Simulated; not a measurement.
Step 1 of the relaxation of Ta vacancy + H interstitial + H interstitial in bcc Ta, charge 0: positions (Å) and forces (eV/Å). These are PBE, PAW (plane waves to 420 eV) values and carry that method's errors. 4×4×4 shifted k-points, no spin polarisation. The relaxation began from host sites. No random moves were made, so the site's symmetry is held. Other starts of this defect can end lower.

```
55
Lattice="9.9571 0.0000 0.0000 0.0000 9.9571 0.0000 0.0000 0.0000 9.9571" Properties=species:S:1:pos:R:3:forces:R:3 pbc="T T T"
Ta     1.6595     1.6595     1.6595   -0.3750   -0.2606   -0.2606
Ta     0.0000     0.0000     3.3190    0.0000    0.0000    0.4293
Ta     1.6595     1.6595     4.9785    0.0096    0.0285    0.0000
Ta     0.0000     0.0000     6.6381    0.0000    0.0000   -0.4293
Ta     1.6595     1.6595     8.2976   -0.3750   -0.2606    0.2606
Ta     0.0000     3.3190     0.0000    0.0000    0.4293    0.0000
Ta     1.6595     4.9785     1.6595    0.0096    0.0000    0.0285
Ta     0.0000     3.3190     3.3190    0.0000   -0.0892   -0.0892
Ta     1.6595     4.9785     4.9785   -0.0294    0.0000    0.0000
Ta     0.0000     3.3190     6.6381    0.0000   -0.0892    0.0892
Ta     1.6595     4.9785     8.2976    0.0096    0.0000   -0.0285
Ta     0.0000     6.6381     0.0000    0.0000   -0.4293    0.0000
Ta     1.6595     8.2976     1.6595   -0.3750    0.2606   -0.2606
Ta     0.0000     6.6381     3.3190    0.0000    0.0892   -0.0892
Ta     1.6595     8.2976     4.9785    0.0096   -0.0285    0.0000
Ta     0.0000     6.6381     6.6381    0.0000    0.0892    0.0892
Ta     1.6595     8.2976     8.2976   -0.3750    0.2606    0.2606
Ta     3.3190     0.0000     0.0000   -0.0750    0.0000    0.0000
Ta     4.9785     1.6595     1.6595    0.0000   -0.0392   -0.0392
Ta     3.3190     0.0000     3.3190   -0.0772    0.0000    0.0166
Ta     4.9785     1.6595     4.9785    0.0000   -0.1173    0.0000
Ta     3.3190     0.0000     6.6381   -0.0772    0.0000   -0.0166
Ta     4.9785     1.6595     8.2976    0.0000   -0.0392    0.0392
Ta     3.3190     3.3190     0.0000   -0.0772    0.0166    0.0000
Ta     4.9785     4.9785     1.6595    0.0000    0.0000   -0.1173
Ta     3.3190     3.3190     3.3190   -0.0579   -0.0199   -0.0199
Ta     4.9785     4.9785     4.9785    0.0000    0.0000    0.0000
Ta     3.3190     3.3190     6.6381   -0.0579   -0.0199    0.0199
Ta     4.9785     4.9785     8.2976    0.0000    0.0000    0.1173
Ta     3.3190     6.6381     0.0000   -0.0772   -0.0166    0.0000
Ta     4.9785     8.2976     1.6595    0.0000    0.0392   -0.0392
Ta     3.3190     6.6381     3.3190   -0.0579    0.0199   -0.0199
Ta     4.9785     8.2976     4.9785    0.0000    0.1173    0.0000
Ta     3.3190     6.6381     6.6381   -0.0579    0.0199    0.0199
Ta     4.9785     8.2976     8.2976    0.0000    0.0392    0.0392
Ta     6.6381     0.0000     0.0000    0.0750    0.0000    0.0000
Ta     8.2976     1.6595     1.6595    0.3750   -0.2606   -0.2606
Ta     6.6381     0.0000     3.3190    0.0772    0.0000    0.0166
Ta     8.2976     1.6595     4.9785   -0.0096    0.0285    0.0000
Ta     6.6381     0.0000     6.6381    0.0772    0.0000   -0.0166
Ta     8.2976     1.6595     8.2976    0.3750   -0.2606    0.2606
Ta     6.6381     3.3190     0.0000    0.0772    0.0166    0.0000
Ta     8.2976     4.9785     1.6595   -0.0096    0.0000    0.0285
Ta     6.6381     3.3190     3.3190    0.0579   -0.0199   -0.0199
Ta     8.2976     4.9785     4.9785    0.0294    0.0000    0.0000
Ta     6.6381     3.3190     6.6381    0.0579   -0.0199    0.0199
Ta     8.2976     4.9785     8.2976   -0.0096    0.0000   -0.0285
Ta     6.6381     6.6381     0.0000    0.0772   -0.0166    0.0000
Ta     8.2976     8.2976     1.6595    0.3750    0.2606   -0.2606
Ta     6.6381     6.6381     3.3190    0.0579    0.0199   -0.0199
Ta     8.2976     8.2976     4.9785   -0.0096   -0.0285    0.0000
Ta     6.6381     6.6381     6.6381    0.0579    0.0199    0.0199
Ta     8.2976     8.2976     8.2976    0.3750    0.2606    0.2606
H      1.2446     0.0000     0.0000    0.7750    0.0000    0.0000
H     -1.2446     0.0000     0.0000   -0.7750    0.0000    0.0000
```

The cell's energy here lies 0.48 eV above the relaxed end, reached after 4 steps.
